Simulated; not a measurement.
A computed series for MgO: element substitutions

Start from MgO in the wurtzite structure (space group P6_3mc, No. 186; a = 3.303 Å, c = 5.021 Å after relaxation with PBEsol; the starting structure is from a computed database, its experimental status unchecked).

Each row replaces one element on all its sites; cell and atoms are relaxed.

The values are results of Kohn–Sham DFT with the PBEsol functional, run with PAW and 420 eV plane waves, no SOC, not measurements.

```tsv
variant	density	band gap
base	2.82 g/cm³	3.36 eV
Mg → Ba	5.28 g/cm³	2.16 eV
O → Te	3.78 g/cm³	2.39 eV
O → C	2.10 g/cm³	zero
```

Spin-orbit coupling, missing from the scalar runs, can matter with Te. Stability against distortions was not tested. As relaxed here, MgC is a hypothetical phase, not in the database extracts checked. For BaO in this form, whether it has been made was not checked. All final runs are without spin polarisation. BaO (to P6_3/mmc) and MgC (to P6_3/mmc) changed shape or symmetry markedly on relaxing and may have left the parent's structure type. This is not the structure that BaO has at room temperature and ambient pressure. This is not the structure that MgO has at room temperature and ambient pressure.
